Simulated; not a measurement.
TaS2: thickness series

The parent structure is TaS₂ in the CdI2 type structure (space group P-3m1, No. 164; a = 3.275 Å, c = 5.588 Å; layered, stacked along the Cartesian z axis).

Free-standing slabs (3 atom(s) a layer) normal to the stacking axis with 15 Å of vacuum; in-plane cell relaxed.

All numbers come from PBEsol-D3(BJ) (PAW, spin-orbit coupling left out), earlier PAW set.

Notes on the quantities. excess energy per area of both faces: slab less bulk energy over the cell's area: twice a surface energy; uncertain by up to 0.2 J/m².

```csv
change,in-plane lattice parameter a,excess energy per area of both faces,shortest interatomic distance,thickness between the outermost nuclei
base,6.189 bohr,–,4.620 bohr,–
1 layer,6.238 bohr,[?],[?],3.08 Å
2 layers,[?],1.0 J/m²,4.621 bohr,[?]
3 layers,6.203 bohr,1.0 J/m²,4.618 bohr,14.30 Å
```

Some entries are withheld; estimate them.


- 1 layer, excess energy per area of both faces: 0.95 J/m²
- 1 layer, shortest interatomic distance: 4.632 bohr
- 2 layers, in-plane lattice parameter a: 6.213 bohr
- 2 layers, thickness between the outermost nuclei: 8.70 Å

The excess energy carries the mismatch between the slab's and the bulk's meshes. Whether these cells are dynamically stable was not tested. All final runs are without spin polarisation. An odd electron count without spin: TaS2.
